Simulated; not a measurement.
A 64-atom cell of Cl on the Se site in zinc-blende ZnSe, charge +1, off equilibrium (a step of a relaxation). Method: PBE, PAW (plane waves to 420 eV). 2×2×2 shifted k-points, no spin polarisation. The relaxation began from host sites, with small random moves. Other starts of this defect can end lower.

```
64
Lattice="11.469 0.000 0.000 0.000 0.000 -11.469 0.000 11.469 0.000" Properties=species:S:1:pos:R:3 pbc="T T T"
Zn    -0.008    -0.012     0.005
Zn    -0.054     2.839    -2.923
Zn     2.922     2.858     0.049
Zn     2.868    -0.011    -2.871
Cl     1.466     4.291    -1.437
Se     1.454     1.442    -4.291
Se     4.287     1.444    -1.446
Se     4.293     4.277    -4.289
Zn    -0.061     5.802     0.096
Zn    -0.003     8.625    -2.869
Zn     2.874     8.626    -0.004
Zn     2.888     5.764    -2.910
Se     1.432    10.039    -1.430
Se     1.411     7.160    -4.289
Se     4.288     7.156    -1.415
Se     4.305    10.033    -4.299
Zn     0.001     0.009    -5.728
Zn     0.006     2.859    -8.588
Zn     2.866     2.860    -5.750
Zn     2.871     0.008    -8.603
Se     1.433     4.299    -7.165
Se     1.423     1.448   -10.052
Se     4.305     1.429    -7.169
Se     4.298     4.321   -10.040
Zn    -0.003     5.741    -5.750
Zn     0.002     8.602    -8.598
Zn     2.879     8.597    -5.730
Zn     2.873     5.736    -8.582
Se     1.440    10.036    -7.162
Se     1.459     7.172   -10.033
Se     4.309     7.171    -7.165
Se     4.303    10.042   -10.031
Zn     5.731     0.002    -0.005
Zn     5.744     2.857    -2.863
Zn     8.580     2.859     0.000
Zn     8.602     0.003    -2.861
Se     7.169     4.298    -1.433
Se     7.172     1.431    -4.298
Se    10.048     1.444    -1.416
Se    10.037     4.324    -4.295
Zn     5.759     5.745    -0.004
Zn     5.724     8.595    -2.863
Zn     8.608     8.592     0.001
Zn     8.581     5.750    -2.866
Se     7.168    10.034    -1.433
Se     7.163     7.173    -4.303
Se    10.047     7.157    -1.449
Se    10.034    10.043    -4.301
Zn     5.739    -0.005    -5.732
Zn     5.738     2.860    -8.595
Zn     8.605     2.859    -5.730
Zn     8.599     0.002    -8.601
Se     7.168     4.302    -7.162
Se     7.164     1.429   -10.030
Se    10.033     1.431    -7.164
Se    10.037     4.277   -10.035
Zn     5.725     5.737    -5.729
Zn     5.742     8.614    -8.602
Zn     8.603     8.613    -5.734
Zn     8.604     5.732    -8.600
Se     7.170    10.036    -7.166
Se     7.174     7.171   -10.029
Se    10.032     7.175    -7.170
Se    10.034    10.031   -10.031
```

**Question.** Which atoms (counted from 1) feel the largest forces, and how much energy is released by the end of this relaxation?

**Answer.** 
```tsv
atom	Fx	Fy	Fz	size (eV/Å)
Zn12	0.32	0.25	-0.22	0.46
Zn3	0.19	-0.36	0.20	0.45
Zn2	-0.19	-0.31	-0.20	0.41
Zn9	-0.23	0.22	0.14	0.34
```
Relaxation lowers the energy by 0.089 eV.
